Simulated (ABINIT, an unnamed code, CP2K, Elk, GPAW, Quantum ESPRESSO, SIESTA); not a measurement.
One structure in several programs: MgBr2 (P-3m1, 3 atoms in the cell)

Self-consistent single point, at a second geometry (lattice scaled by 0.98). First geometry:

```
MgBr2
1.0
    3.76142     0.00000     0.00000
   -1.88071     3.25748     0.00000
    0.00000     0.00000     6.24251
Mg Br
1 2
Direct
  0.00000   0.00000   0.00000
  0.33333   0.66667   0.23348
  0.66667   0.33333   0.76652
```

Shared settings, as the unnamed code writes them: kpoints.mp_grid.grid = 10 10 6; scf.occupations.method = fixed. Potentials and cutoffs stand in the table.

```csv
code,model,ΔF from the first geometry (meV/atom),pressure (GPa),largest force (eV/Å),gap on the mesh (eV),cutoff
unnamed code,"LDA (PW92), default PAW files made with PBE",21.5,3.93,0.683,4.603,default
Quantum ESPRESSO,"LDA (PZ), GBRV 1.5 ultrasoft (LDA) pseudopotentials",21.7,3.95,0.691,4.600,40 Ry
ABINIT,"LDA (PW92), norm-conserving pseudopotentials (PseudoDojo nc-sr-04 LDA standard)",21.9,3.99,0.690,4.602,42 Ha
GPAW,"LDA (Perdew-Wang 92), GPAW PAW datasets LDA (gpaw-data 1.0.1)",22.0,4.02,0.692,4.614,850 eV
CP2K,"LDA (Pade form), GPW, DZVP-MOLOPT-SR-GTH basis, GTH-PADE potentials (GTH_POTENTIALS)",39.6,6.04,1.050,4.541,grid 1000 Ry
Elk,"LDA (PW92), all-electron FP-LAPW, Elk's shipped species files, default APW+lo basis",22.1,–,–,4.619,default
SIESTA,"LDA PW92, numerical atomic orbitals TZP, PseudoDojo LDA standard norm-conserving potentials (rewritten from UPF to PSML)",35.6,5.66,1.070,4.971,grid 300 Ry
```

A dash marks a value that a program does not give, or that is left out as unsure.

Gaps are read on the mesh.

The spread over the programs that give each value: ΔF from the first geometry within 18.1 meV/atom; pressure within 2.11 GPa; largest force within 0.387 eV/Å; gap on the mesh within 0.430 eV.

CP2K and SIESTA use small atom-centred bases, whose incompleteness enters pressures, forces and empty levels differently from a plane-wave cutoff. Elk treats all electrons, but the usual bases taken here (sphere radii, linearisation, local orbitals, empty states) were not tested for convergence, so the values are no reference for the others. The unnamed code's pressure is given at a fixed set of plane waves, as the other plane-wave codes print theirs. The same LDA comes in different parametrisations, which differ slightly. In the pressure, CP2K (by 2.07) and SIESTA (by 1.69) lie more than 1 GPa from the median of the plane-wave programs. In the gap, SIESTA (by 0.368) lies more than 0.12 eV from the median of the plane-wave programs. In the force vectors, CP2K (by 0.359) and SIESTA (by 0.379) lie more than 0.08 eV/Å from the median of the plane-wave programs.

The starting cell comes from a database of computed structures (which also holds hypothetical and non-ambient phases and stackings), without a prior relaxation at this level. Its lattice was rescaled by a random factor within 2.5 % of one. For this run, on top of that: lattice scaled by 0.98.

Left out of this page: FLEUR (unsound by tests on forces, stress, charge or solver warnings).

Keys are those of the unnamed code.
